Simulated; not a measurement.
Consider GaN in the wurtzite structure (space group P6_3mc, No. 186).

```yaml
crystal:
  lattice:
    - [3.21837, 0.00000, 0.00000]
    - [-1.60918, 2.78719, 0.00000]
    - [0.00000, 0.00000, 5.24320]
  atoms:
    - { symbol: Ga, position: [0.33333, 0.66667, 0.00014] }
    - { symbol: Ga, position: [0.66667, 0.33333, 0.50014] }
    - { symbol: N, position: [0.33333, 0.66667, 0.37686] }
    - { symbol: N, position: [0.66667, 0.33333, 0.87686] }
```

Cartesian axes are those of the cell as printed.

Calculations: PBE/PAW, no SOC.

Base values:

```
Item                                         Result
-----------------------------  --------------------
Shortest interatomic distance               1.967 Å
Valence-band top at Γ          0.00, 0.00, -0.04 eV
```

It is then changed as follows: the cell is compressed by 1.20 % along x with no lateral relaxation, atoms relaxed at fixed cell.

Task: Estimate the effect on the shortest interatomic distance and valence-band top at Γ.

Result: The shortest interatomic distance shrinks by 0.010 Å to 1.957 Å; the valence-band top at Γ (three highest levels, from the VBM) becomes 0.00, -0.07, -0.11 eV (base: 0.00, 0.00, -0.04 eV).

The levels and masses belong to the bands next to the band gap. The cells carry an imposed strain or load. Stability against distortions was not tested.
